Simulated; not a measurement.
Relaxation of the outer planes of the (100) surface of beta Mo2N in its 1x1 cell (cut with top plane 4 Mo + 2 N, bottom plane 4 Mo + 2 N), outermost plane spacing 2.13 Å in the ideal cut.

The numbers are results of PBE (plane waves to 420 eV, PAW), not measurements.

Set-up: 36 atoms, Mo24N12, 10.6 Å thick at the start; mesh 9x5x1; 0.1 eV smearing; dipole correction on; all atoms relaxed; symmetry of the start imposed; no spin, no spin-orbit, no U.

| plane | atoms | bulk spacing to the next (Å) | relaxed spacing (Å) | change (%) | rumpling, highest minus lowest atom (Å) |
|---|---|---|---|---|---|
| 1 | 4 Mo + 2 N | 2.127 | 2.105 | -1.0 | 0.28 (N outermost) |
| 2 | 4 Mo + 2 N | 2.127 | 2.139 | 0.6 | 0.08 (between two Mo sites; N lies between them) |
